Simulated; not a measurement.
Run on Ta₃Re (Fm-3m, 4 atoms in the cell): zone-centre phonon calculation.

Method of the run: LDA (PW92), default PAW files made with PBE (plane waves).

```xyz
4
Lattice="0.0000 3.2537 3.2537 3.2537 0.0000 3.2537 3.2537 3.2537 0.0000" Properties=species:S:1:pos:R:3 pbc="T T T"
Ta     1.6269     1.6269     1.6269
Ta     4.8806     4.8806     4.8806
Ta     3.2537     3.2537     3.2537
Re     0.0000     0.0000     0.0000
```

Reference input (self-consistent single point, DFT, LDA (PW92), plane waves, default PAW files made with PBE): basis.ecutwfc = 420 eV; kpoints.mp_grid.grid = 9 9 9; hamiltonian.xc = lda; hamiltonian.pseudopotentials = {kind: paw} (the program's default PAW files); scf.occupations.method = fermi_dirac; scf.occupations.width = 0.1 eV. This run's input differs from it in these lines:

Input:
```diff
@@ -15,3 +15,3 @@
   mp_grid:
-    grid: [9, 9, 9]
+    grid: [5, 5, 5]
 hamiltonian:
@@ -24,6 +24,4 @@
     width: 0.1
-output:
-  forces: true
-  eigenvalues: true
-  stress: true
+phonons:
+  method: dfpt
```

The program printed (abridged):

```
SCF iter   1: F=—  HF=-39656.255568 eV  |F-HF|=—  |Δ(HF+E_count)|=         —  Δρ=8.91e-3  dr2=1.02e-1  ethr=1.77e-3  ⟨swp⟩=4.4  Hψ=2067  notcnv=0  defer=1
all-band conjugate gradients solve this SCF's bands
preconditioner: auto → none
SCF iter   2: F=—  HF=-39656.238718 eV  |F-HF|=—  |Δ(HF+E_count)|=   1.69e-2  Δρ=3.04e-3  dr2=8.80e-3  ethr=1.89e-4  ⟨swp⟩=1.3  Hψ=756  notcnv=0
   [... lines left out ...]
SCF iter   5: F=—  HF=-39656.237383 eV  |F-HF|=—  |Δ(HF+E_count)|=   4.11e-6  Δρ=1.47e-5  dr2=1.15e-7  ethr=2.05e-8  ⟨swp⟩=2.0  Hψ=687  notcnv=0
SCF iter   6: F=—  HF=-39656.237387 eV  |F-HF|=—  |Δ(HF+E_count)|=   3.54e-6  Δρ=3.90e-6  dr2=3.51e-9  ethr=2.13e-10  ⟨swp⟩=2.0  Hψ=952  notcnv=0
SCF iter   7: F=—  HF=-39656.237387 eV  |F-HF|=—  |Δ(HF+E_count)|=  2.62e-10  Δρ=3.94e-7  dr2=1.50e-10  ethr=6.49e-12  ⟨swp⟩=2.0  Hψ=1030  notcnv=0
SCF iter   8: F=-39656.237387 eV  HF=-39656.237387 eV  |F-HF|=0.00e0  |Δ(HF+E_count)|=  2.18e-11  Δρ=5.57e-8  dr2=5.35e-13  ethr=1.00e-12  ⟨swp⟩=6.1  Hψ=2464  notcnv=0
SCF 1 converged in 8 iterations: F = -39656.237387 eV  dr2 = 5.35e-13
DFPT response loops at Γ: preconditioner auto → Kerker (q_TF=auto, 2.620 Å⁻¹) (partly filled bands, converged f_vac=0.000) …
Free energy (F): -39656.237387 eV
Internal energy: -39656.132225 eV  (E = F + TS)
E sigma→0 (E₀):  -39656.184806 eV
Entropy (-TS):   -0.105162 eV (-26.290 meV/atom)
Fermi energy:    19.378091 eV
--- Phonons (Γ-DFPT): 3 representative perturbations + reference, on 18 of 125 k-points (Σ response iterations 9) ---
  k mesh reduced under 8 symmetry operations, with k and −k counted as one. Each operation leaves every solved displacement unchanged or reverses it
  ASR residual: 4.824e-4 → 0.000e0 eV/Å²; symmetrization residual: 1.062e-5 eV/Å²
  ASR residual per site (eV/Å²): 1.58e-4 1.58e-4 2.77e-4 4.82e-4
  Γ frequencies (cm⁻¹): 0.00 0.00 0.00 131.00 131.00 131.00 146.99 146.99 146.99 172.83 172.83 172.83
  non-analytic LO–TO correction: not included (Born effective charges unavailable; polar crystals: no LO–TO splitting at Γ)
```

The run converged in 8 iterations. 

Summary of the result:
| Quantity | Value |
|---|---|
| Free energy E − TS (on the zero of these files) | -39656.2374 eV |
| Fermi level (on the code's own zero) | 19.38 eV |
| Zone-centre frequencies (cm⁻¹; negative means imaginary) | 0, 0, 0, 131, 131, 131, 147, 147, 147, 173, 173, 173 |

The starting cell comes from a database of computed structures (which also holds hypothetical and non-ambient phases and stackings), without a prior relaxation at this level. Its lattice was rescaled by up to half a per cent. At this level the cell is stretched (pressure about -13.5 GPa on the 9 × 9 × 9 mesh), so the frequencies aren't those of the LDA equilibrium volume. The 5 × 5 × 5 mesh is coarse for a metal, and the frequencies needn't be converged with it. Spin polarisation is off.
